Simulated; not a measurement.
Start from BN in the h-BN type structure (space group P6_3/mmc, No. 194; layered, stacked along the Cartesian z axis).

```cif
data_B2N2
_chemical_formula_sum 'B2 N2'
_space_group_name_H-M_alt 'P 1'
_space_group_IT_number 1
_cell_length_a 2.49985
_cell_length_b 2.49985
_cell_length_c 6.41293
_cell_angle_alpha 90.000
_cell_angle_beta 90.000
_cell_angle_gamma 120.000
loop_
_space_group_symop_operation_xyz
  'x, y, z'
loop_
_atom_site_label
_atom_site_type_symbol
_atom_site_fract_x
_atom_site_fract_y
_atom_site_fract_z
_atom_site_occupancy
B1 B 0.33333 0.66667 0.25000 1
B2 B 0.66667 0.33333 0.75000 1
N1 N 0.33333 0.66667 0.75000 1
N2 N 0.66667 0.33333 0.25000 1
```

Levels (PAW, earlier PAW set): PBEsol-D3(BJ) (420 eV, no SOC); r2SCAN (500 eV, spin-orbit coupling left out).

The geometry is relaxed with PBEsol-D3(BJ).

| Item | Value |
|---|---|
| PBEsol-D3(BJ) lowest conduction level above the VBM at special points | M 4.08 eV; H 4.53 eV; L 4.60 eV; K 4.84 eV |
| PBEsol-D3(BJ) width of the top valence band | 3.30 eV |
| PBEsol-D3(BJ) smallest direct gap | 4.49 eV |

Question: Predict the lowest conduction level above the VBM at special points, width of the top valence band and smallest direct gap from r2SCAN.

Answer: The lowest conduction level above the VBM at special points becomes M 4.75 eV; H 5.24 eV; L 5.26 eV; K 5.55 eV (PBEsol-D3(BJ): M 4.08 eV; H 4.53 eV; L 4.60 eV; K 4.84 eV); the width of the top valence band grows by 0.02 eV to 3.32 eV; the smallest direct gap grows by 0.67 eV (4.49 eV → 5.16 eV).

Single points use the geometry relaxed with PBEsol-D3(BJ). No phonon test of stability was made.
